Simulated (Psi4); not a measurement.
Psi4 1.11, PBE0/def2-svp, scf_type pk: Hf(NH)(NMe2)(Me) (C[N](C)[Hf]([CH3])=[NH]), 16 atoms. The geometry is a generated start, not checked to be a minimum at this level.

| Item | Result |
|---|---|
| task | energy |
| method | pbe0 |
| basis | def2-svp |
| memory | 7 GB |
| e_convergence | 1e-08 |
| d_convergence | 1e-07 |
| guess | auto, which took SAD (default) |
| diis_max_vecs | 10 (default) |
| scf_initial_accelerator | adiis (default) |
| dft_radial_points | 75 (default) |
| dft_spherical_points | 302 (default) |
| effective core potentials | those of the basis set, past Kr |
| basis functions | 152 |
| grid points | 342761 |

```xyz
16

Hf    -0.8453     0.0870    -0.8749
N     -1.0056    -0.9737    -2.4237
H     -1.7909    -1.6134    -2.6170
N      0.3400    -0.6214     0.6329
C      0.8721     0.2761     1.6439
C      0.8533    -1.9664     0.8217
H      0.5649    -0.0311     2.6594
H      1.9749     0.2880     1.6353
H      0.5165     1.2995     1.4717
H      1.9547    -1.9837     0.7973
H      0.5444    -2.3809     1.7965
H      0.4756    -2.6125     0.0255
C     -1.1170     2.2579    -1.3306
H     -1.6272     2.8373    -0.5522
H     -1.6158     2.4770    -2.2760
H     -0.0945     2.6601    -1.4097
```
Charge 0, spin multiplicity 1.

The reference run uses exact four-centre integrals (scf_type = pk). Each setting ran once; only counts and results are compared.

Settings tried, all else as in the reference:
- scf_type = cd, cholesky_tolerance = 0.0001 (default)
- scf_type = dfdirj+snlink
- scf_type = cd, cholesky_tolerance = 1e-06
- scf_type = dfdirj+cosx, cosx_radial_points_final = 25, cosx_spherical_points_final = 50
- scf_type = cd, cholesky_tolerance = 1e-05
- scf_type = cd, cholesky_tolerance = 0.001
- scf_type = dfdirj+cosx
- scf_type = dfdirj+link
- scf_type = dfdirj+cosx, cosx_radial_points_final = 50, cosx_spherical_points_final = 194
- scf_type = cd, cholesky_tolerance = 0.01
- scf_type = mem_df
- scf_type = dfdirj+cosx, cosx_radial_points_final = 75, cosx_spherical_points_final = 302

### Question
Which of these stay within 0.10 meV/atom in energy of the reference run?

### Answer
Within it: scf_type = cd, cholesky_tolerance = 1e-06. At the edge (between 0.75 and 1.33 times the tolerance): scf_type = mem_df. Outside: scf_type = dfdirj+cosx; scf_type = dfdirj+cosx, cosx_radial_points_final = 75, cosx_spherical_points_final = 302; scf_type = dfdirj+snlink; scf_type = dfdirj+link; scf_type = dfdirj+cosx, cosx_radial_points_final = 50, cosx_spherical_points_final = 194; scf_type = cd, cholesky_tolerance = 1e-05; scf_type = cd, cholesky_tolerance = 0.0001 (default); scf_type = dfdirj+cosx, cosx_radial_points_final = 25, cosx_spherical_points_final = 50; scf_type = cd, cholesky_tolerance = 0.001; scf_type = cd, cholesky_tolerance = 0.01.

```
setting                                                                                   energy against the reference
----------------------------------------------------------------------------------------  ----------------------------
scf_type = cd, cholesky_tolerance = 1e-06                                                         under 0.001 meV/atom
scf_type = mem_df                                                                                      −0.091 meV/atom
scf_type = dfdirj+cosx                                                                                  −0.14 meV/atom
scf_type = dfdirj+cosx, cosx_radial_points_final = 75, cosx_spherical_points_final = 302                −0.18 meV/atom
scf_type = dfdirj+snlink                                                                                −0.19 meV/atom
scf_type = dfdirj+link                                                                                  −0.19 meV/atom
scf_type = dfdirj+cosx, cosx_radial_points_final = 50, cosx_spherical_points_final = 194                −0.19 meV/atom
scf_type = cd, cholesky_tolerance = 1e-05                                                               −0.20 meV/atom
scf_type = cd, cholesky_tolerance = 0.0001 (default)                                                     −1.1 meV/atom
scf_type = dfdirj+cosx, cosx_radial_points_final = 25, cosx_spherical_points_final = 50                  +1.1 meV/atom
scf_type = cd, cholesky_tolerance = 0.001                                                                −2.9 meV/atom
scf_type = cd, cholesky_tolerance = 0.01                                                                  +12 meV/atom
```

Total energies are compared; such shifts often cancel in part in energy differences. The DFDIRJ builders fit J, which adds its shift to that of exchange. Psi4 runs the final COSX grid once, on the density of the start grid. No test of the SCF solution's stability was run. Also tried and not ranked: scf_type = direct (same energy as a listed run). The tolerance is a choice made for this comparison.
